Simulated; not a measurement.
# LaCuSeO under a change: electrons 1.0×10^22 cm⁻³

Start from LaCuSeO (space group P4/nmm, No. 129; a = 4.016 Å, c = 8.637 Å).

Now apply this change: electron doping at 1.0×10^22 cm⁻³ (1.39 per cell), with a uniform compensating background at fixed cell and a 300 K Fermi–Dirac width.

Computed with PBEsol/PAW, spin-orbit coupling left out. Settings: 12×12×6 k-points, 0.0259 eV Fermi–Dirac smearing.

* **Gap between the host's bands**: 1.51 eV (base 1.42 eV)
* **Largest internal atomic displacement**: 0.126 Å
* **Fermi level relative to the doped band's edge (positive inside the band; to 0.05 eV)**: +0.65 eV

Carriers are added with a uniform compensating background; total energy and stress of such cells depend on the potential's zero and are not compared; many-body gap narrowing is missing at this level. No phonon test of stability was made. No Hubbard U is applied. The final runs are not spin-polarised.
